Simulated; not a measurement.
Take ScAl3 in the Cu3Au type structure (space group Pm-3m, No. 221; a = 4.107 Å; relaxed with 0.1 eV smearing) as the base. Axes: x, y, z lie along the cube axes.

Method: Kohn–Sham DFT with the PBE functional, run with PAW and 420 eV plane waves, scalar-relativistic without spin-orbit coupling.

A first run, uniaxial strain ε_zz = +1.06 %, gives secant values C11 ≈ 170 GPa and C12 ≈ 38 GPa from its stress. A second run applies biaxial strain −1.46 %, plane normal [001], relaxed out of plane.

What does linear elasticity predict for −ε⊥/ε∥ in the second run, and what does the run give?

Linear elasticity: 2 C12/C11 = 0.45. The run gives 0.44; any difference comes from nonlinear terms at these strains and numerical noise.

Whether these cells are dynamically stable was not tested. All final runs are without spin polarisation.
